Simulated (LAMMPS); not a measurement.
Symmetric tilt boundaries about [001] in SiC (zinc blende) at 0 K, each the lowest of many starting structures.

Level of theory: classical force field (static), pair style meam, file SiC.meam (LAMMPS).

| rotation (°) | energy | Σ | excess volume | plane |
|---|---|---|---|---|
| 22.6 | 3.29 J/m² | 13 | 0.25 Å | (510) |
| 28.1 | 3.30 J/m² | 17 | 0.25 Å | (410) |
| 36.9 | 3.06 J/m² | 5 | 0.27 Å | (310) |
| 46.4 | 4.00 J/m² | 29 | 0.48 Å | (730) |
| 53.1 | 2.88 J/m² | 5 | 0.35 Å | (210) |
| 61.9 | 3.56 J/m² | 17 | 0.20 Å | (530) |
| 73.7 | 3.32 J/m² | 25 | 0.21 Å | (430) |
| 79.6 | 2.88 J/m² | 61 | 0.10 Å | (650) |

Caution: in zinc blende a boundary also has a polarity, which the axes of the two grains fix.

Caution (rows 28.1; 46.4; 61.9; 73.7; 79.6): the lowest energy was reached by under three starts, so a lower structure may have been missed.
